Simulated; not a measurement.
A set of cells, compared by their work function (top / bottom face where they differ).

Cell A: a slab of ZrC (rock salt, Fm-3m) cut along (100), 8 atoms, oblique cell of 3.33 × 4.71 Å (11.1 Å²), symmetry P4/nmm, 7.0 Å thick under 16 Å of vacuum, in-plane vectors held at the crystal's; planes from bottom to top: ZrC × 4; all atoms within 0.5 Å of the crystal's sites, so no reconstruction; spin state with PBE: run without spin, k-point mesh 12×9×1.
```
ZrC
1.0
    3.32985     0.00000     0.00000
   -3.32985     3.32985     0.00000
    0.00000     0.00000    23.06368
C Zr
4 4
Direct
  0.00000   0.00000   0.34738
  0.00000   0.50000   0.44859
  0.00000   0.00000   0.55141
  0.00000   0.50000   0.65262
  0.00000   0.00000   0.44974
  0.00000   0.50000   0.35085
  0.00000   0.00000   0.64915
  0.00000   0.50000   0.55026
```

Cell B: a slab of ZrC (rock salt, Fm-3m) cut along (100), 9 atoms, oblique cell of 3.33 × 4.71 Å (11.1 Å²), symmetry Pm, 8.2 Å thick under 17 Å of vacuum, in-plane vectors held at the crystal's; planes from bottom to top: ZrC × 4 | O; added, foreign or displaced atoms, above the top plane: O bound to 1 C at 1.41 Å and, further off, to 2 Zr of the top plane; spin state with PBE: no moments, k-point mesh 12×9×1.
```yaml
crystal:
  lattice:
    - [3.32985, 0.00000, 0.00000]
    - [-3.32985, 3.32985, 0.00000]
    - [0.00000, 0.00000, 24.91220]
  atoms:
    - { symbol: C, position: [0.98413, 0.04307, 0.32607] }
    - { symbol: C, position: [0.98878, 0.54725, 0.41891] }
    - { symbol: C, position: [0.98252, 0.04093, 0.51428] }
    - { symbol: C, position: [0.97349, 0.53214, 0.60409] }
    - { symbol: Zr, position: [0.98317, 0.04152, 0.42041] }
    - { symbol: Zr, position: [0.98915, 0.54728, 0.32878] }
    - { symbol: Zr, position: [0.96724, 0.02570, 0.60632] }
    - { symbol: Zr, position: [0.98442, 0.54292, 0.51368] }
    - { symbol: O, position: [0.17258, 0.73066, 0.65388] }
```

Plane-wave PAW calculations with the program, its default PAW set, cutoff 500 eV. The structures are at rest with PBE, within the held lattices; other levels are single points on them. Neutral cells; Fermi-Dirac smearing of at most 0.05 eV in the solids, energies taken to zero width. The lattices are those relaxed with PBE, so at other levels the solids can be strained. No structure search was made; lower ones may exist. No correction for cell size. Spin-orbit coupling is left out. A dispersion term ran beside these levels; it doesn't touch the electrons. Vacuum level less Fermi level; the slabs are metallic.

Problem. Predict the work function (top / bottom face where they differ) (eV) of each cell with r2SCAN.

Solution. 
```json
[
 {"cell": "A", "r2SCAN": "3.98"},
 {"cell": "B", "r2SCAN": "4.45 / 3.96"}
]
```

With r2SCAN the top face's value of B exceeds that of A by 0.47 eV.
